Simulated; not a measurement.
## What each level gives and costs: RbAlF4 (P4/mbm, 12 atoms in the cell)

Cell: a = 5.0865 Å, b = 5.0865 Å, c = 6.2824 Å, α = 90.00°, β = 90.00°, γ = 90.00°.

Program: an electronic-structure code, default PAW files made with PBE; each row names its functional.

Base settings: basis.ecutwfc = 30.9 Ry; kpoints.mp_grid.grid = 4 4 3; kpoints.mp_grid.shift = 0.5 0.5 0.5; hamiltonian.xc = hse06; hamiltonian.pseudopotentials = {kind: paw} (the program's default PAW files); scf.occupations.method = fixed.

Differences are taken from HSE06, a reference of convenience: it is no measurement, and no ranking of the functionals follows.

Core times come from one kind of shared machine and are given to one figure; runs under 30 s give none.

The starting cell comes from a database of computed structures (which also holds hypothetical and non-ambient phases and stackings), without a prior relaxation at this level. Its lattice was rescaled by a random factor within 2.5 % of one. Another mesh or the band path of this cell gives a smaller gap, so this value is not converged in the mesh.

| level | gap on the mesh less reference (eV) | largest difference in the force on any atom (eV/Å) | core time / reference (rough) |
|---|---|---|---|
| PBEsol | -2.407 | 0.261 | – |
| PBE0 | 0.773 | 0.002 | 1.0 |
| HSE06 | 0.000 | 0.000 | 1 |

Keys are those of the program.
